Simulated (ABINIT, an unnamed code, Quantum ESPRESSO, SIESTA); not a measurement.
## One structure in several programs: VN (Fm-3m, 2 atoms in the cell)

Self-consistent single point.

```yaml
crystal:
  lattice:
    - [0.00000, 2.07000, 2.07000]
    - [2.07000, 0.00000, 2.07000]
    - [2.07000, 2.07000, 0.00000]
  atoms:
    - { symbol: V, position: [0.00000, 0.00000, 0.00000] }
    - { symbol: N, position: [0.50000, 0.50000, 0.50000] }
```

All programs got the same cell, k-point mesh and kind of occupations (in the unnamed code's words: kpoints.mp_grid.grid = 18 18 18; scf.occupations.method = gaussian; scf.occupations.width = 0.0073 Ry); potentials, basis and cutoffs are each program's usual ones.

| code | model | pressure (GPa) | k-points | cutoff |
|---|---|---|---|---|
| ABINIT | PBE, norm-conserving pseudopotentials (PseudoDojo nc-sr-05 PBE standard) | -5.27 | 195 | 42 Ha |
| Quantum ESPRESSO | PBE, GBRV 1.5 ultrasoft (PBE) pseudopotentials | -5.40 | 195 | 50 Ry |
| unnamed code | PBE, default PAW files | -5.78 | 195 | default |
| SIESTA | GGA PBE, numerical atomic orbitals TZP, PseudoDojo PBE standard norm-conserving potentials (rewritten from UPF to PSML) | -4.88 | 3096 | grid 350 Ry |

The spread over the programs that give each value: pressure within 0.90 GPa.

The starting cell has typed, rounded lattice constants, without a prior relaxation at this level. On the unnamed code's run: Spin polarisation is off, so a magnetic state, if there is one, cannot be reached. In the base run, with a pressure of about -5 GPa the cell is away from its equilibrium volume at this level.

**Question.** Why do the programs differ, and what cannot be compared?

**Answer.** Differences of this kind can come from the potentials, where these differ, and from what each basis and cutoff leave unconverged. The zero of total energies and Fermi levels follows the potentials and each program's conventions, so they are not compared here. SIESTA uses small atom-centred bases, whose incompleteness enters pressures, forces and empty levels differently from a plane-wave cutoff. The unnamed code's pressure is given at a fixed set of plane waves, as the other plane-wave codes print theirs; with its correction for the finite basis it is -5.19 GPa (the shift of 0.59 GPa shows how far the cutoff is from converged). The unnamed code's smearing width was typed in Ry to four decimals, so it matches the others to a few per cent. The programs reduce the same mesh by symmetry to different extents, which changes the work and not the result.

Left out of this page: GPAW, Elk and FLEUR (not drawn, or without a comparable value).

The unnamed code is a quantum-chemistry and plane-wave program.

Keys are those of the unnamed code.
